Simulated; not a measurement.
Start from TaS$_{2}$ in the CdI2 type structure (space group P-3m1, No. 164; a = 3.329 Å, c = 5.785 Å; layered, stacked along the Cartesian z axis).

(Cell as relaxed with PBE-D3(BJ).)

Levels (PAW): PBE-D3(BJ) (420 eV, no spin-orbit coupling); r2SCAN+rVV10 (500 eV, spin-orbit coupling left out).

Each level relaxes its own structure.

| quantity | PBE-D3(BJ) | r2SCAN+rVV10 |
|---|---|---|
| volume per atom | 18.51 Å³ | … |
| lattice parameter a | 3.329 Å | … |
| lattice parameter c | 5.785 Å | … |
| band gap | zero | … |

### Question
Predict the r2SCAN+rVV10 column.

### Answer

- volume per atom, r2SCAN+rVV10: 19.48 Å³
- lattice parameter a, r2SCAN+rVV10: 3.366 Å
- lattice parameter c, r2SCAN+rVV10: 5.954 Å
- band gap, r2SCAN+rVV10: zero

PBE-D3(BJ)'s volume per atom lies 0.97 Å³ below r2SCAN+rVV10's (5.0 %); PBE-D3(BJ)'s lattice parameter a lies 0.0376 Å below r2SCAN+rVV10's (1.1 %); PBE-D3(BJ)'s lattice parameter c lies 0.169 Å below r2SCAN+rVV10's (2.8 %); the two agree on the band gap. Neither level is exact; r2SCAN+rVV10 is the comparison here, not a measurement.

Whether these cells are dynamically stable was not tested. All final runs are without spin polarisation. An odd electron count without spin: TaS2.
